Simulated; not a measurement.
Take Ca in the fcc (Cu type) structure (space group Fm-3m, No. 225; a = 5.456 Å; relaxed with 0.1 eV smearing) as the base. Axes: x, y, z lie along the cube axes.

Method: plane-wave PAW DFT at the PBEsol level (unnamed code 420 eV), no SOC.

Perturbation: an isotropic linear strain of +1.50 %, atoms relaxed at fixed cell.

**Question.** Predict the stress tensor and what it implies for the stiffness.

**Answer.** Stress of the strained cell less that of the base (GPa, compression positive):
```
   -0.8     0.0     0.0
    0.0    -0.8     0.0
    0.0     0.0    -0.8
```

Then B = −ΔP/(ΔV/V₀) with ΔV/V₀ = 0.0457 gives secant stiffness values (nonlinear terms included at this strain): B ≈ 16 GPa.

As a check, the harmonic strain energy −½ V₀ Δσ:ε is 4.3 meV/atom; the computed energy rise is 4.4 meV/atom.

Stability against distortions was not tested.
